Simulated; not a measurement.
Start from HfO2 (space group P2_1/c, No. 14; a = 5.161 Å, b = 5.212 Å, c = 5.352 Å, α = 90.00°, β = 99.66°, γ = 90.00°).

Structures relaxed with Kohn–Sham DFT with the PBE functional, run with PAW and 420 eV plane waves, spin-orbit coupling left out.

Base:

Simulated powder pattern, Cu Kα1, λ = 1.54056 Å (kinematic, ideal powder, no thermal factors, no anomalous dispersion; the 8 strongest lines at most, above 2 %, up to 2θ = 90°):

```tsv
2θ (°)	I/Imax (%)	hkl
28.03	100	(1 1 -1)
31.46	79	(111)
33.95	25	(002)
34.39	19	(020)
35.25	23	(200)
40.54	14	(2 1 -1)
49.10	18	(022)
50.07	22	(220)
```

After one change:

Simulated powder pattern, Cu Kα1, λ = 1.54056 Å (kinematic, ideal powder, no thermal factors, no anomalous dispersion; the 8 strongest lines at most, above 2 %, up to 2θ = 90°):

```csv
2θ (°),I/Imax (%)
32.26,100
35.30,18
36.93,17
39.91,17
52.01,15
54.33,15
55.50,14
63.62,17
```

**Question.** Name the change that was made.
A) pressure 100 GPa
B) pressure 50 GPa
C) pressure 75 GPa
D) pressure −1 GPa

**Answer.** B, pressure 50 GPa. Its volume per atom is 9.30 Å³ against 11.83 Å³, and its space group is Pbcm (No. 57).

Load acts through the strain it causes; cell and atoms are relaxed under it. No phonon test of stability was made. Competing high-pressure phases were not computed. Along this pressure series the structure jumps between pressure 30 GPa and pressure 50 GPa; cells beyond that are another form of it.
